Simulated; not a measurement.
Start from BaHfO$_{3}$ in the cubic perovskite structure (space group Pm-3m, No. 221; a = 4.158 Å). Axes: x, y, z lie along the cube axes.

All numbers come from PBEsol (PAW, scalar-relativistic without spin-orbit coupling).

It is then changed as follows: tensor shear ε_xy = +1.00 % (engineering shear γ = 0.0200), atoms relaxed at fixed cell.

Question: Predict the stress tensor and what it implies for the stiffness.

Answer: Stress of the strained cell less that of the base (GPa, compression positive):
```
   0.02   -1.85    0.00
  -1.85    0.02    0.00
   0.00    0.00    0.02
```

Then −Δσ/γ with γ = 2ε = 0.0200 gives relaxed-ion elastic constants: C66 ≈ 92 GPa.

No phonon test of stability was made.
